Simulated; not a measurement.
Start of a relaxation of cubic KTaO3 (1 1 0) on zinc-blende InP (1 1 0) (film strained to the substrate, started from cuts of the bulks and a machine-learned relaxation; slabs In8P8 and K4Ta4O10, which can lie off the formulas), prepared with a machine-learned potential:

```yaml
crystal:
  lattice:
    - [4.21436, 0.00000, 0.03592]
    - [4.21436, 5.96000, 0.21828]
    - [1.64872, 3.35976, 28.49124]
  atoms:
    - { symbol: In, position: [0.72046, 0.04895, 0.11761] }
    - { symbol: In, position: [0.78090, 0.55874, 0.06499] }
    - { symbol: In, position: [0.75633, 0.92268, 0.26826] }
    - { symbol: In, position: [0.74530, 0.46755, 0.20095] }
    - { symbol: In, position: [0.80469, 0.80996, 0.41509] }
    - { symbol: In, position: [0.77967, 0.36303, 0.34605] }
    - { symbol: In, position: [0.94917, 0.62413, 0.55025] }
    - { symbol: In, position: [0.84118, 0.24580, 0.49342] }
    - { symbol: P, position: [0.41656, 0.44596, 0.02201] }
    - { symbol: P, position: [0.46931, 0.79470, 0.12907] }
    - { symbol: P, position: [0.49077, 0.22677, 0.19499] }
    - { symbol: P, position: [0.50526, 0.67193, 0.27268] }
    - { symbol: P, position: [0.52747, 0.11683, 0.34323] }
    - { symbol: P, position: [0.55625, 0.55669, 0.42009] }
    - { symbol: P, position: [0.59641, 0.99066, 0.49242] }
    - { symbol: P, position: [0.68101, 0.37855, 0.58231] }
    - { symbol: K, position: [0.61588, 0.90580, 0.65137] }
    - { symbol: Ta, position: [0.63877, 0.38265, 0.66701] }
    - { symbol: O, position: [0.13721, 0.38465, 0.66764] }
    - { symbol: K, position: [0.15598, 0.30802, 0.76081] }
    - { symbol: Ta, position: [0.13926, 0.81344, 0.75724] }
    - { symbol: O, position: [0.38020, 0.62670, 0.70406] }
    - { symbol: O, position: [0.90706, 0.09859, 0.70627] }
    - { symbol: O, position: [0.67393, 0.82088, 0.75568] }
    - { symbol: K, position: [0.67482, 0.74587, 0.85050] }
    - { symbol: Ta, position: [0.66417, 0.24494, 0.85419] }
    - { symbol: O, position: [0.92570, 0.03001, 0.80698] }
    - { symbol: O, position: [0.42569, 0.53213, 0.80430] }
    - { symbol: O, position: [0.20022, 0.25060, 0.85565] }
    - { symbol: K, position: [0.22019, 0.16137, 0.96337] }
    - { symbol: Ta, position: [0.19412, 0.68356, 0.94413] }
    - { symbol: O, position: [0.45054, 0.46794, 0.90300] }
    - { symbol: O, position: [0.92771, 0.99142, 0.90827] }
    - { symbol: O, position: [0.70320, 0.70035, 0.94431] }
```

These are PBE (plane waves to 420 eV, PAW) values and carry that method's errors. Scalar-relativistic, without spin–orbit coupling; the runs are not spin-polarised. Its k-point mesh 7×4×1, Fermi–Dirac width 0.05 eV.

Held fixed: cell quantities a, b, gamma; free forces relaxed under 0.04 eV/Å.

Problem. What does it relax into, and how much energy is released?

Solution. The energy falls by 2.000 eV, and the end has space group P1.

```yaml
crystal:
  lattice:
    - [4.21399, 0.00450, -0.06583]
    - [4.21457, 5.95731, 0.27902]
    - [0.95320, 4.09290, 29.79009]
  atoms:
    - { symbol: In, position: [0.62303, 0.05357, 0.12666] }
    - { symbol: In, position: [0.93519, 0.49668, 0.07219] }
    - { symbol: In, position: [0.80363, 0.90272, 0.27102] }
    - { symbol: In, position: [0.73508, 0.47855, 0.19836] }
    - { symbol: In, position: [0.92737, 0.76604, 0.41432] }
    - { symbol: In, position: [0.86641, 0.33312, 0.34163] }
    - { symbol: In, position: [0.96798, 0.52768, 0.54011] }
    - { symbol: In, position: [0.03116, 0.19856, 0.48587] }
    - { symbol: P, position: [0.31913, 0.61856, 0.01781] }
    - { symbol: P, position: [0.41715, 0.78538, 0.12403] }
    - { symbol: P, position: [0.49341, 0.22232, 0.19977] }
    - { symbol: P, position: [0.55294, 0.65349, 0.27040] }
    - { symbol: P, position: [0.61713, 0.08261, 0.34236] }
    - { symbol: P, position: [0.67921, 0.51229, 0.41300] }
    - { symbol: P, position: [0.77918, 0.92619, 0.48880] }
    - { symbol: P, position: [0.45245, 0.53169, 0.59509] }
    - { symbol: K, position: [0.44570, 0.95842, 0.63527] }
    - { symbol: Ta, position: [0.48476, 0.42216, 0.67515] }
    - { symbol: O, position: [0.04992, 0.41883, 0.67512] }
    - { symbol: K, position: [0.07402, 0.34128, 0.76349] }
    - { symbol: Ta, position: [0.06535, 0.84310, 0.75900] }
    - { symbol: O, position: [0.31578, 0.65180, 0.71119] }
    - { symbol: O, position: [0.85575, 0.11194, 0.70869] }
    - { symbol: O, position: [0.62677, 0.84150, 0.75950] }
    - { symbol: K, position: [0.65200, 0.75448, 0.84924] }
    - { symbol: Ta, position: [0.64779, 0.24988, 0.85373] }
    - { symbol: O, position: [0.89642, 0.04829, 0.80563] }
    - { symbol: O, position: [0.39774, 0.54663, 0.80710] }
    - { symbol: O, position: [0.20821, 0.24968, 0.85320] }
    - { symbol: K, position: [0.25160, 0.11718, 0.97969] }
    - { symbol: Ta, position: [0.21200, 0.66643, 0.93760] }
    - { symbol: O, position: [0.52144, 0.42580, 0.90370] }
    - { symbol: O, position: [0.97546, 0.96906, 0.90169] }
    - { symbol: O, position: [0.77422, 0.66599, 0.93777] }
```
